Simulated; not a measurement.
Starting structure for Cu on the 1x1 (101) surface of tetragonal HfO2 (a metastable polymorph) (cut with top plane O), one in a 2x1 cell, started at the site 'bridge O-O (span 4.0 Å)'.

Host crystal: tetragonal HfO2, with a band gap (PBE, scalar-relativistic without spin-orbit coupling).

```
CELL_PARAMETERS angstrom
      7.20873     0.00000     0.00000
      0.00000     6.37980     0.00000
      0.00000     0.00000    27.00000
ATOMIC_POSITIONS crystal
  O  0.25000 0.49823 0.35994
  O  0.75000 0.49823 0.35994
  O  0.00000 0.06249 0.36635
  O  0.50000 0.06249 0.36635
  Hf 0.00000 0.67743 0.39515
  Hf 0.50000 0.67743 0.39515
  Hf 0.25000 0.20103 0.38953
  Hf 0.75000 0.20103 0.38953
  O  0.25000 0.82681 0.41413
  O  0.75000 0.82681 0.41413
  O  0.00000 0.39012 0.42622
  O  0.50000 0.39012 0.42622
  O  0.25000 0.16626 0.46739
  O  0.75000 0.16626 0.46739
  O  0.00000 0.72762 0.47620
  O  0.50000 0.72762 0.47620
  Hf 0.00000 0.35300 0.50309
  Hf 0.50000 0.35300 0.50309
  Hf 0.25000 0.87026 0.49690
  Hf 0.75000 0.87026 0.49690
  O  0.25000 0.49563 0.52380
  O  0.75000 0.49563 0.52380
  O  0.00000 0.05699 0.53261
  O  0.50000 0.05699 0.53261
  O  0.25000 0.83313 0.57378
  O  0.75000 0.83313 0.57378
  O  0.00000 0.39644 0.58587
  O  0.50000 0.39644 0.58587
  Hf 0.00000 0.02223 0.61047
  Hf 0.50000 0.02223 0.61047
  Hf 0.25000 0.54583 0.60485
  Hf 0.75000 0.54583 0.60485
  O  0.25000 0.16076 0.63365
  O  0.75000 0.16076 0.63365
  O  0.00000 0.72503 0.64006
  O  0.50000 0.72503 0.64006
  Cu 0.12500 0.44289 0.71414
```

Calculation: PBE (plane waves to 420 eV, PAW).

Model: 37-atom slab, 7.6 Å thick at the start under the adsorbate (thin: gaps and levels are the slab's own), 3x3x1 mesh, Fermi-Dirac 0.01 eV, dipole correction, 16 atoms held, the rest relaxed; no symmetry held; spin-polarised, no spin-orbit, no U, no dispersion correction. Held atoms (counted from 1): 1, 2, 3, 4, 5, 6, 7, 8, 9, 10, 11, 12, 13, 14, 15, 16.

Task: Which atoms move most when this structure relaxes, how far, and what energy is gained?

Result: the energy falls by 0.87 eV; the adsorbate broke or entered a bond of the host. The run ends with a moment of 1.0 μB a cell. At the end the Cu atom's nearest host atoms are one O at 1.88 Å and one Hf at 2.71 Å. In PBE this end state is, or lies within 0.03 eV of, the lowest of the starts that converged. Moves over a fifth of the largest (Å, atoms counted from 1):

```csv
atom,Δx,Δy,Δz
Cu37,-0.17,1.21,-0.58
O35,-0.50,0.24,0.28
O25,-0.25,-0.10,0.09
```

Path of the relaxation:

```
step  E − E_final (eV)  largest force component (eV/Å)
----  ----------------  ------------------------------
1                0.871                           0.560
3                0.658                           0.250
4                0.568                           0.404
6                0.305                           0.379
8                0.068                           0.476
11               0.009                           0.267
12               0.002                           0.133
14               0.000                           0.016
```
